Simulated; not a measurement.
Input and output of a self-consistent single point for a sheet of CdI2 (3 atoms in the cell) (unnamed code).

Method of the run: PBE with spin-orbit coupling (plane waves, PAW; the unnamed code).

```
CdI2
1.0
    4.24000     0.00000     0.00000
   -2.12000     3.67195     0.00000
    0.00000     0.00000    17.44736
Cd I
1 2
Direct
  0.03415   0.01670   0.50453
  0.30268   0.64991   0.59448
  0.66317   0.33339   0.40099
```

Reference input (self-consistent single point, DFT, PBE, plane waves, default PAW files): basis.ecutwfc = 420 eV; kpoints.mp_grid.grid = 6 6 1; hamiltonian.xc = pbe; hamiltonian.pseudopotentials = {kind: paw} (the program's default PAW files); scf.occupations.method = fermi_dirac; scf.occupations.width = 0.1 eV. This run's input differs from it in these lines:

Unnamed-code input:
```diff
@@ -18,2 +18,5 @@
     kind: paw
+magnetization:
+  noncollinear: true
+  spin_orbit: true
 scf:
```

Output (repeated stretches shortened):

```
SCF iter   1: F=—  HF=-23291.036635 eV  |F-HF|=—  |Δ(HF+E_count)|=         —  Δρ=1.24e-2  dr2=1.16e0  dr2_m=0.00e0 (ungated)  ethr=2.21e-3  |M|=0.00e0 ∫|m|=0.00e0 μB  |m|>n=0.0e0 m-floor=0.0e0 τ_xc=0.0e0  β_m=0.30  ⟨swp⟩=2.8  Hψ=9161  notcnv=0
all-band conjugate gradients solve this SCF's bands
preconditioner: auto → Resta (q_TF=auto, 2.084 Å⁻¹)
   [... lines left out ...]
SCF iter   8: F=—  HF=-23290.686377 eV  |F-HF|=—  |Δ(HF+E_count)|=   2.31e-7  Δρ=7.61e-6  dr2=3.05e-7  dr2_m=0.00e0 (ungated)  ethr=3.07e-9  |M|=0.00e0 ∫|m|=0.00e0 μB  |m|>n=0.0e0 m-floor=0.0e0 τ_xc=0.0e0  β_m=0.78  ⟨swp⟩=2.0  Hψ=1718  notcnv=0  defer=78
SCF iter   9: F=-23290.686377 eV  HF=-23290.686377 eV  |F-HF|=6.82e-9  |Δ(HF+E_count)|=   6.35e-8  Δρ=1.61e-6  dr2=1.66e-8  dr2_m=0.00e0 (ungated)  ethr=1.85e-10  |M|=0.00e0 ∫|m|=0.00e0 μB  |m|>n=0.0e0 m-floor=0.0e0 τ_xc=0.0e0  ⟨swp⟩=16.2  Hψ=6853  notcnv=0
SCF 1 converged in 9 iterations: F = -23290.686377 eV  dr2 = 1.66e-8
Magnetization: |M| = 0.0000 μB,  M = (+0.0000, +0.0000, +0.0000) μB
Absolute magnetization: 0.0000 μB (∫|m|)
  site 0: m = (+0.0000, +0.0000, +0.0000) μB, |m| = 0.0000 μB  (R = 1.16 Å)
  site 1: m = (+0.0000, +0.0000, +0.0000) μB, |m| = 0.0000 μB  (R = 1.16 Å)
  site 2: m = (+0.0000, +0.0000, +0.0000) μB, |m| = 0.0000 μB  (R = 1.21 Å)
Free energy (F): -23290.686377 eV
Internal energy: -23290.686368 eV  (E = F + TS)
E sigma→0 (E₀):  -23290.686373 eV
Entropy (-TS):   -0.000010 eV (-0.003 meV/atom)
Fermi energy:    0.128115 eV
--- Forces (eV/Å), atoms counted from 1 ---
  atom   1  Cd    -0.36589274    -0.22566790    -0.83115315
  atom   2  I      0.26722506     0.17206234     0.88767909
  atom   3  I      0.09867116     0.05360751    -0.05652496
--- Stress (GPa, compression-positive) ---
        0.966059      -0.161961       0.142250
       -0.161961       1.156624       0.102169
        0.142250       0.102169       0.881150
  P = ⅓ Tr σ = 1.0013 GPa (10.013 kbar)
  The stress holds the Pulay correction. Without it, at fixed plane waves, as pw.x and ABINIT print it: P = 0.9902 GPa
```

The run converged in 9 iterations. Against the reference run the largest force hardly changes (0.940 to 0.943 eV/Å).

The starting cell was generated: these elements placed on a structure prototype, without a prior relaxation; it need not be a known phase or ordering of this composition. Its atoms were displaced at random.

Cost on one core of a shared machine: roughly 80 s.
